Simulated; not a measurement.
Base system: PbTiO3 in the cubic perovskite structure (space group Pm-3m, No. 221).

```
CELL_PARAMETERS angstrom
      3.93504     0.00000     0.00000
      0.00000     3.93504     0.00000
      0.00000     0.00000     3.93504
ATOMIC_POSITIONS crystal
  Pb 0.00000 0.00000 0.00000
  Ti 0.50000 0.50000 0.50000
  O  0.00000 0.50000 0.50000
  O  0.50000 0.50000 0.00000
  O  0.50000 0.00000 0.50000
```

Cartesian axes are those of the cell as printed.

Calculations: unnamed code, r2SCAN, PAW, cutoff 500 eV, no spin-orbit coupling.

It is then changed as follows: an isotropic linear strain of −0.68 %; the atoms relax in the strained cell.

**Question.** Predict the stress tensor and what it implies for the stiffness.

**Answer.** Stress of the strained cell less that of the base (GPa, compression positive):
```
   4.13    0.00    0.00
   0.00    4.13    0.00
   0.00    0.00    4.13
```

Then B = −ΔP/(ΔV/V₀) with ΔV/V₀ = -0.0203 gives secant stiffness values (nonlinear terms included at this strain): B ≈ 204 GPa.

Whether these cells are dynamically stable was not tested. The final runs are not spin-polarised. Many cubic perovskites are stable only at high temperature; tilts and polar distortions were not tested. This is not the structure that PbTiO3 has at room temperature and ambient pressure.
